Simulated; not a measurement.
# Se vacancy + Se vacancy (second shell) in monolayer 1H WSe2

The numbers are results of PBE, PAW (plane waves to 420 eV), not measurements. Details: 48-site cell; 3×3×1 Γ-centred k-points; start: the Se site; Se 3.36 Å away, along c; no spin–orbit coupling; not converged in cell size; relaxed from one start, so a lower configuration may exist.

Neighbours after relaxation, in Å: of the emptied site: W 2.35, W 2.35, W 2.35; of the emptied site: W 2.34, W 2.35, W 2.35.

Formation energies E_f are those of the neutral cell. Chemical conditions: Se-rich (Δμ(Se) = 0.00 eV; only phases computed here count, gases as isolated molecules at 0 K); W-rich (Δμ(Se) = -0.84 eV; only phases computed here count, gases as isolated molecules at 0 K). Reference phases: Se: trigonal Se.

The name describes the start; the neighbours show where the atoms ended.

| charge | moment (μB) | point group | largest move off a lattice site (Å) | E_f, Se-rich (eV) | E_f, W-rich (eV) |
|---|---|---|---|---|---|
| 0 | not spin-polarised | D3h | 0.28 | 4.91 | 3.23 |

Point groups are those of the whole cell at tolerances of 0.03 and 0.1 Å ("near" where only the looser one holds); none is given for unsettled states.

All states together cost very roughly 100 core-minutes.
